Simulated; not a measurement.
Start of a relaxation of polar orthorhombic ZrO2 with Ba and one O vacancy, 48 sites, prepared with a machine-learned potential:

```
CELL_PARAMETERS angstrom
     10.64758     0.00000     0.00000
      0.00000    10.19590     0.00000
      0.00000     0.00000     5.12821
ATOMIC_POSITIONS crystal
  Ba 0.24424 0.41018 0.23389
  Zr 0.26755 0.86895 0.25724
  Zr 0.76641 0.36381 0.25301
  Zr 0.76058 0.87326 0.26180
  Zr 0.48232 0.36390 0.76074
  Zr 0.48591 0.87117 0.76154
  Zr 0.98548 0.35888 0.73983
  Zr 0.98255 0.87025 0.76600
  Zr 0.23539 0.13661 0.74568
  Zr 0.23964 0.64957 0.73369
  Zr 0.73033 0.13645 0.75180
  Zr 0.73265 0.63316 0.75967
  Zr 0.01585 0.13247 0.25061
  Zr 0.99557 0.64195 0.27334
  Zr 0.50917 0.14202 0.25050
  Zr 0.52394 0.63420 0.25941
  O  0.46875 0.46368 0.12713
  O  0.43753 0.95923 0.13102
  O  0.96175 0.46312 0.11609
  O  0.93471 0.95851 0.12750
  O  0.31043 0.46954 0.72414
  O  0.31295 0.95545 0.62512
  O  0.82212 0.46887 0.60888
  O  0.81499 0.96445 0.62920
  O  0.06555 0.02723 0.61011
  O  0.07542 0.53263 0.59848
  O  0.56398 0.03731 0.62130
  O  0.56805 0.53809 0.62526
  O  0.18049 0.02357 0.10329
  O  0.68272 0.03850 0.11951
  O  0.70393 0.54227 0.12951
  O  0.11895 0.25759 0.50612
  O  0.12665 0.77305 0.49412
  O  0.63145 0.27295 0.49898
  O  0.63287 0.77390 0.51392
  O  0.10678 0.24966 0.98062
  O  0.11562 0.74150 0.00642
  O  0.62190 0.27119 0.00003
  O  0.61691 0.77045 0.00877
  O  0.37577 0.21644 0.99082
  O  0.36385 0.72478 0.01574
  O  0.86542 0.23272 0.00209
  O  0.86200 0.73408 0.01820
  O  0.38069 0.23063 0.50607
  O  0.38479 0.72808 0.50757
  O  0.87593 0.22716 0.50129
  O  0.87724 0.73402 0.52404
```

Computed with PBE (plane waves to 420 eV, PAW). Spin–orbit coupling is left out. Its k-point mesh 2×2×4, Fermi–Dirac width 0.01 eV.

Held fixed: nothing of the cell; free forces relaxed under 0.03 eV/Å.

Task: What does it relax into, and how much energy is released?

Result: The energy falls by 0.358 eV, and the end has space group P1.

```
CELL_PARAMETERS angstrom
     10.75710     0.02496     0.01403
      0.02390    10.22380     0.00140
      0.00676     0.00071     5.19375
ATOMIC_POSITIONS crystal
  Ba 0.24384 0.40331 0.24177
  Zr 0.27190 0.87385 0.26393
  Zr 0.76105 0.36168 0.26344
  Zr 0.75857 0.87519 0.26987
  Zr 0.48102 0.36637 0.76836
  Zr 0.48726 0.86979 0.76579
  Zr 0.98588 0.36206 0.74227
  Zr 0.98215 0.87160 0.77414
  Zr 0.23448 0.13544 0.75765
  Zr 0.23777 0.65188 0.73237
  Zr 0.73048 0.13500 0.76025
  Zr 0.73589 0.63247 0.76581
  Zr 0.01469 0.12989 0.26430
  Zr 0.99486 0.64052 0.27935
  Zr 0.50673 0.14130 0.25798
  Zr 0.52619 0.63092 0.26981
  O  0.46188 0.47032 0.12826
  O  0.43618 0.96432 0.11998
  O  0.96714 0.47308 0.08768
  O  0.92915 0.96760 0.11293
  O  0.31504 0.47562 0.72438
  O  0.31987 0.96474 0.61360
  O  0.82866 0.47481 0.59122
  O  0.81893 0.97168 0.61637
  O  0.07029 0.01907 0.59793
  O  0.08035 0.52760 0.57800
  O  0.56848 0.02990 0.61384
  O  0.57601 0.53047 0.61922
  O  0.17777 0.01751 0.09263
  O  0.68053 0.03457 0.11092
  O  0.70181 0.53401 0.11607
  O  0.12262 0.25397 0.51698
  O  0.13437 0.76781 0.47740
  O  0.63521 0.26715 0.50748
  O  0.63942 0.76908 0.51907
  O  0.10009 0.24537 0.98974
  O  0.10311 0.73110 0.98847
  O  0.61267 0.26838 0.00972
  O  0.61023 0.76514 0.01339
  O  0.37104 0.21741 0.99712
  O  0.35354 0.73132 0.01668
  O  0.85643 0.24317 0.99980
  O  0.85403 0.73884 0.03074
  O  0.38664 0.23471 0.51484
  O  0.38986 0.72955 0.51211
  O  0.88040 0.23027 0.50037
  O  0.88326 0.73762 0.53605
```
